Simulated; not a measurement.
## Sr2C (model structure, from the fluorite type, Fm-3m, No. 225): band gap by level of theory

No measured value is used here.

| level (code) | value (eV) |
|---|---|
| LDA | 0.00 |
| PBE+SOC | 0.00 |
| PBEsol+SOC | 0.00 |
| r²SCAN+SOC | 0.01 (direct) |
| HSE06 | 0.37 |

Computed values are for a static lattice. Spin–orbit coupling is included only where a level's name says +SOC; with heavier elements it mostly lowers gaps and can invert bands. A gap of zero means that the bands touch or overlap; how far they overlap is not shown.  HSE06: PBE has no gap here, and a hybrid on a coarse mesh can open a false one. Values are at the PBEsol cell. Cutoffs and k meshes differ between the levels. The program's density-functional and Hartree–Fock values are scalar-relativistic unless marked +SOC, with PAW data made under PBE.

A model structure was made by putting elements into a prototype or built by hand; it is no filed structure, need not be a known phase, and can be a saddle point held by its symmetry.

The program is a first-principles code.
